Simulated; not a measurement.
Subject: the energy of the reaction as written. Reaction: Pt (fcc) + Au (fcc) → cell A. The sign is products less reactants.

Cell A: a sheet of composition PtAu built on Pt (fcc, Fm-3m) (111), with 1 atoms on that crystal's sites, 2 atoms, rectangular cell of 2.81 × 4.86 Å (13.7 Å²), symmetry Pmmm, 0.0 Å thick under 16 Å of vacuum, in-plane vectors held at the crystal's; planes from bottom to top: PtAu, all atoms in one plane; foreign atoms: Au bound to 4 Pt at 2.81 Å; spin state with PBE: run without spin, k-point mesh 17×10×1.
```
AuPt
1.0
    2.80863     0.00000     0.00000
    0.00000     4.86469     0.00000
    0.00000     0.00000    16.00000
Au Pt
1 1
Cartesian
  0.00000   0.00000   8.00000
  1.40432   2.43235   8.00000
```

Reference: Pt (fcc, Fm-3m), 2 atoms in the cell, a perfect crystal on lattice vectors that match the other cells', k-point mesh 17×10×21 on the run's own vectors.

Reference: Au (fcc, Fm-3m), 1 atom in the cell, k-point mesh 24×24×24 on the run's own vectors. Conventional cell: a = b = c = 4.158 Å, α = β = γ = 90.00°.

Plane-wave PAW calculations with the program, its default PAW set, cutoff 420 eV, 500 eV for r2SCAN. The structures are at rest with PBE, within the held lattices; other levels are single points on them. Neutral cells; Fermi-Dirac smearing of at most 0.10 eV in the solids, energies taken to zero width. The lattices are those relaxed with PBE or held as stated, so at other levels the solids can be strained, which adds to the spread. A dispersion term (D3(BJ), or D4 for r2SCAN) was computed beside these levels and is taken off wherever the name lacks it. Static lattices, no vibrational contributions. The runs are scalar-relativistic, without spin-orbit coupling. Cell A has symmetry Pmmm and got no random move, so less symmetric positions, which may lie lower, weren't tried.

Predict the value from r2SCAN.

1.98 eV, for Pt (fcc) + Au (fcc) → cell A.

How does the value move with the functional?


```
Level  value (eV)  less r2SCAN
-----  ----------  -----------
PBE          1.64        -0.34
```

The levels span 0.34 eV, from PBE (1.64) to r2SCAN (1.98).
